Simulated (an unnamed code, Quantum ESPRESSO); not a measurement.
A Quantum ESPRESSO input for a self-consistent single point of LaNi₂B₂C (I4/mmm, 6 atoms in the cell) (DFT, LDA (PZ), plane waves, GBRV 1.5 ultrasoft (LDA) pseudopotentials):

```fortran
&control
    calculation = 'scf',
    prefix = 'LaNi2B2C',
    outdir = './out',
    pseudo_dir = './',
    verbosity = 'high',
    tprnfor = .true.,
    tstress = .true.,
/
&system
    ibrav = 7,
    A = 3.70284200,
    C = 9.62202200,
    nat = 6,
    ntyp = 4,
    ecutwfc = 50,
    ecutrho = 400,
    occupations = 'smearing',
    smearing = 'fd',
    degauss = 0.0073499,
/
&electrons
    conv_thr = 1.0d-10,
    mixing_beta = 0.7,
/
ATOMIC_SPECIES
La   138.9055  la_lda_v1.uspp.F.UPF
Ni    58.6934  ni_lda_v1.4.uspp.F.UPF
B     10.8100  b_lda_v1.4.uspp.F.UPF
C     12.0110  c_lda_v1.2.uspp.F.UPF
ATOMIC_POSITIONS crystal
La    0.00000000    0.00000000    0.00000000
Ni   -0.50000000    0.25000000    0.75000000
Ni   -0.50000000    0.75000000    0.25000000
B     0.00000000    0.34813000    0.34813000
B     0.00000000    0.65187000    0.65187000
C     0.00000000    0.50000000    0.50000000
K_POINTS automatic
8 8 8  0 0 0
```

### Question
Give the unnamed-code input for the same structure, mesh, smearing and functional.

### Answer
This is the input that was run; spellings and numerical settings could be chosen otherwise.

Unnamed-code input:
```yaml
crystal:
  lattice:
    - [-1.851421, 1.851421, 4.811011]
    - [1.851421, -1.851421, 4.811011]
    - [1.851421, 1.851421, -4.811011]
  atoms:
    - { symbol: La, position: [0.000000, 0.000000, 0.000000] }
    - { symbol: Ni, position: [0.750000, 0.250000, 0.500000] }
    - { symbol: Ni, position: [0.250000, 0.750000, 0.500000] }
    - { symbol: B, position: [0.348130, 0.348130, 0.000000] }
    - { symbol: B, position: [0.651870, 0.651870, 0.000000] }
    - { symbol: C, position: [0.500000, 0.500000, 0.000000] }
kpoints:
  mp_grid: { grid: [8, 8, 8] }
hamiltonian:
  xc: lda
  pseudopotentials: { paw: { folder: ./paw }, kind: paw }
scf:
  occupations: { method: fermi_dirac, width: 0.1 }
output:
  forces: true
  eigenvalues: true
  stress: true
```

Basis, cutoffs, solver keys and any potentials are the target program's own. This input uses DFT, LDA (PW92), plane waves, PAW files made with PBE. LDA parametrisations can differ slightly between programs.

The starting cell comes from a database of computed structures (which also holds hypothetical and non-ambient phases and stackings), without a prior relaxation at this level. For this run, on top of that: lattice scaled by 0.98.
